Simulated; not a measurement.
A geometry from early in the relaxation of the (111)B surface of zinc-blende InAs, As-terminated, 2x2 with 2 H on 4 top atoms (bottom of the slab: 3 H on 4 bottom sites).

Host crystal: zinc-blende InAs, a metal or without a clear band gap (PBE, scalar-relativistic without spin-orbit coupling).

```yaml
crystal:
  lattice:
    - [8.74788, 0.00000, 0.00000]
    - [-4.37394, 7.57589, 0.00000]
    - [0.00000, 0.00000, 31.00000]
  atoms:
    - { symbol: In, position: [0.33156, 0.16856, 0.31464] }
    - { symbol: In, position: [0.83700, 0.16856, 0.31464] }
    - { symbol: In, position: [0.33144, 0.66288, 0.31471] }
    - { symbol: In, position: [0.83325, 0.66651, 0.32279] }
    - { symbol: As, position: [0.16658, 0.33317, 0.34682] }
    - { symbol: As, position: [0.66432, 0.32864, 0.34475] }
    - { symbol: As, position: [0.17157, 0.83594, 0.34481] }
    - { symbol: As, position: [0.66436, 0.83594, 0.34481] }
    - { symbol: In, position: [0.16667, 0.33333, 0.43171] }
    - { symbol: In, position: [0.66667, 0.33333, 0.43171] }
    - { symbol: In, position: [0.16667, 0.83333, 0.43171] }
    - { symbol: In, position: [0.66667, 0.83333, 0.43171] }
    - { symbol: As, position: [0.00000, 0.00000, 0.46051] }
    - { symbol: As, position: [0.50000, 0.00000, 0.46051] }
    - { symbol: As, position: [0.00000, 0.50000, 0.46051] }
    - { symbol: As, position: [0.50000, 0.50000, 0.46051] }
    - { symbol: In, position: [0.99943, 0.99886, 0.54699] }
    - { symbol: In, position: [0.49967, 0.99933, 0.54765] }
    - { symbol: In, position: [0.00018, 0.50094, 0.54650] }
    - { symbol: In, position: [0.50076, 0.50094, 0.54650] }
    - { symbol: As, position: [0.33450, 0.16938, 0.57604] }
    - { symbol: As, position: [0.83487, 0.16938, 0.57604] }
    - { symbol: As, position: [0.33241, 0.66482, 0.57552] }
    - { symbol: As, position: [0.83251, 0.66502, 0.57576] }
    - { symbol: In, position: [0.32774, 0.15504, 0.66313] }
    - { symbol: In, position: [0.82730, 0.15504, 0.66313] }
    - { symbol: In, position: [0.33868, 0.67736, 0.66306] }
    - { symbol: In, position: [0.83860, 0.67720, 0.66301] }
    - { symbol: As, position: [0.16750, 0.33499, 0.68943] }
    - { symbol: As, position: [0.66757, 0.33515, 0.68951] }
    - { symbol: As, position: [0.16559, 0.83104, 0.69235] }
    - { symbol: As, position: [0.66545, 0.83104, 0.69235] }
    - { symbol: H, position: [0.33338, 0.16657, 0.25896] }
    - { symbol: H, position: [0.83319, 0.16657, 0.25896] }
    - { symbol: H, position: [0.33344, 0.66688, 0.25901] }
    - { symbol: H, position: [0.16680, 0.33360, 0.73911] }
    - { symbol: H, position: [0.66677, 0.33353, 0.73918] }
```

Model: 37-atom slab, 15.0 Å thick at the start with caps and adatoms, 3x3x1 mesh, Fermi-Dirac 0.025 eV, dipole correction, one frame; symmetry of the start imposed; spin-polarised, no spin-orbit, no U.

**Question.** Which of the free atoms feel forces over three tenths of the largest in PBE, and what are they? Held atoms (counted from 1): 9, 10, 11, 12, 13, 14, 15, 16.

**Answer.** 

| atom | Fx (eV/Å) | Fy | Fz |
|---|---|---|---|
| In4 | 0.00 | 0.01 | 0.68 |
| As31 | 0.00 | -0.09 | 0.38 |
| As32 | 0.00 | -0.09 | 0.38 |
| H36 | 0.00 | -0.02 | -0.29 |
| H37 | 0.00 | -0.02 | -0.28 |
| H33 | -0.01 | 0.00 | -0.21 |
| H34 | 0.01 | 0.00 | -0.21 |
